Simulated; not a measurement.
Consider O vacancy in rutile GeO2, charge state +2. Computed with PBE, PAW (plane waves to 420 eV).

Cell of 72 host sites held at the relaxed PBE lattice; one k-point at (0.250, 0.250, 0.250); Fermi-Dirac width 0.01 eV, spin-restricted; finite-size errors left in. No zero-point or tunnelling terms. The charge state is imposed; whether it is stable for some Fermi level was not computed. Forms of the defect that were not tried may lie lower.

Barriers: single points on a 2×2×2 k-point mesh shifted by half a step at the bands' geometries.

The step: a nearby O atom hops onto the vacant site. Atoms about the jump, Cartesian Å from the middle of the jump, before and after:

```tsv
atom	x0	y0	z0	x1	y1	z1
O1	0.00	0.00	1.44	0.00	0.00	-1.44
Ge2	0.95	0.95	0.14	0.95	0.95	-0.14
Ge3	-1.39	-1.39	1.44	-1.58	-1.58	1.45
Ge4	-1.58	-1.58	-1.45	-1.39	-1.39	-1.44
O5	-0.50	-2.20	-0.05	-0.50	-2.20	0.05
O6	-2.20	-0.50	-0.05	-2.20	-0.50	0.05
O7	2.16	-0.53	-0.01	2.16	-0.53	0.01
O8	-0.53	2.16	-0.01	-0.53	2.16	0.01
O9	1.75	1.75	1.52	1.57	1.57	1.45
O10	1.57	1.57	-1.45	1.75	1.75	-1.52
```

Task: Give the saddle-point geometry and the barrier.

Result: 
```tsv
atom	x	y	z
O1	-0.25	-0.25	0.00
Ge2	0.96	0.96	-0.01
Ge3	-1.50	-1.50	1.38
Ge4	-1.50	-1.50	-1.40
O5	-0.75	-2.54	-0.01
O6	-2.55	-0.74	-0.01
O7	2.32	-0.48	-0.01
O8	-0.48	2.32	-0.01
O9	1.66	1.67	1.48
O10	1.66	1.67	-1.50
```
It lies 2.73 eV above the start and 2.73 eV above the end. The saddle point's order was not checked, and it lies on a symmetry element of the cell, where a band can be held.
